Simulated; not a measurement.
**What Li interstitial (started 2.32 Å from the nearest host atom) does to ZnS**

Base system: an 8-atom supercell of ZnS in the wurtzite structure (space group P6_3mc, No. 186; a = 3.7822 Å, c = 6.2077 Å) at its relaxed geometry.

It is then changed as follows: a neutral Li interstitial (started 2.32 Å from the nearest host atom), atoms relaxed at fixed cell, starting from a slightly rattled geometry.

Method: PBEsol (PAW, no spin-orbit coupling). k-mesh 4×6×4 (Γ-centred); smearing 0.01 eV (Fermi–Dirac).

- Pressure: 5.5 GPa (base 0.0 GPa)
- Largest displacement of a host atom from its site in the perfect cell, after taking out the host atoms' common shift: 0.17 Å
- Final site of the added atom: 6 S at 2.40–3.06 Å (octahedral)

Final structure:

```
CELL_PARAMETERS angstrom
      5.67324    -3.27544     0.00000
      1.89108     3.27544     0.00000
      0.00000     0.00000     6.20766
ATOMIC_POSITIONS crystal
  Zn 0.17017 0.49926 0.97096
  Zn 0.66419 0.00036 0.00582
  Zn 0.81461 0.50038 0.51444
  Zn 0.35035 0.99857 0.49324
  S  0.16283 0.49893 0.60004
  S  0.66619 0.00028 0.63663
  S  0.83586 0.50019 0.12856
  S  0.32871 0.99925 0.11388
  Li 0.00672 0.00074 0.29956
```

Cost of the whole job for the changed cell (relaxation, final SCF and bands): roughly 7 core-minutes.

The cell is small, so the values are those of an ordered compound at a high defect concentration; dilute-limit values will differ. The mesh was chosen for an insulator and is coarse for the gapless case. Seeded moments were not kept for Li interstitial (started 2.32 Å from the nearest host atom). The defect cell is spin-polarised and ends with 0.0 μB.
